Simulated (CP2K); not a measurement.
**Short convergence ladders for Be (P6_3/mmc, 2 atoms in the cell)**

```
CELL_PARAMETERS angstrom
      2.27855     0.00000     0.00000
     -1.13928     1.97328     0.00000
      0.00000     0.00000     3.56210
ATOMIC_POSITIONS crystal
  Be 0.33333 0.66667 0.25000
  Be 0.66667 0.33333 0.75000
```

Base method: PBE, GPW, DZVP-MOLOPT-SR-GTH basis, GTH-PBE potentials (GTH_POTENTIALS) in CP2K.

Base settings: CUTOFF = 600 Ry; REL_CUTOFF = 50 Ry; SMEAR/METHOD = FERMI_DIRAC; ELECTRONIC_TEMPERATURE = 1160.45 K; KPOINTS/SCHEME = MONKHORST-PACK 8 8 4; GAMMA_CENTERED = T; XC_FUNCTIONAL = PBE; Be/BASIS_SET = DZVP-MOLOPT-SR-GTH-q4; Be/POTENTIAL = GTH-PBE-q4; METHOD = GPW.

Core times come from one kind of shared machine, to one figure; runs under 30 s give none.

**Zone-centre phonons against the cutoff**

In this ladder: EPS_SCF = 1e-08; EXTRAPOLATION = USE_GUESS; DX = 0.01 bohr.

The mesh stays at the base's, so the ladder's end is converged at best in this setting alone.

Frequencies are those of the unrelaxed cell, without the LO-TO term of polar crystals.

Only quantities that move along the ladder and can be compared are tabulated.

| CUTOFF | highest zone-centre frequency (cm⁻¹) | core time / last (rough) |
|---|---|---|
| 300 Ry | 1615.4 | 1 |
| 420 Ry | 515.7 | 0.5 |
| 600 Ry | 664.9 | 0.9 |
| 900 Ry | 697.4 | 1 |

Coarsest CUTOFF that holds the highest zone-centre frequency within 10 cm⁻¹: not settled: the last two steps still differ by 33 cm⁻¹, over half the tolerance, so the ladder does not show it.

**The size of a vacancy's supercell**

On Be (P6_3/mmc, 2 atoms in the cell), and larger cells.

Steps: 1 x 1 x 1 supercell, one Be atom taken out, nothing relaxed; 2 x 2 x 1 supercell, one Be atom taken out, nothing relaxed; and so on, with the mesh thinned in proportion.

Only quantities that move along the ladder and can be compared are tabulated.

| atoms | unrelaxed vacancy energy (eV) |
|---|---|
| 2 | 0.686 |
| 8 | 1.445 |
| 16 | 0.811 |

Smallest size that holds the unrelaxed vacancy energy within 0.1 eV: not settled: the last two steps still differ by 0.63 eV, over half the tolerance, so the ladder does not show it.

On the base run: the starting cell has typed, rounded lattice constants, without a prior relaxation at this level. Its lattice was rescaled by up to half a per cent. Values carry the incompleteness of an atom-centred basis. Without a gap this mesh is coarse (it stands for a supercell whose shortest vector is 14 Å).

Left out of this page: 1 run of the series outside the window shown, repeating another row's setting, or not comparable.
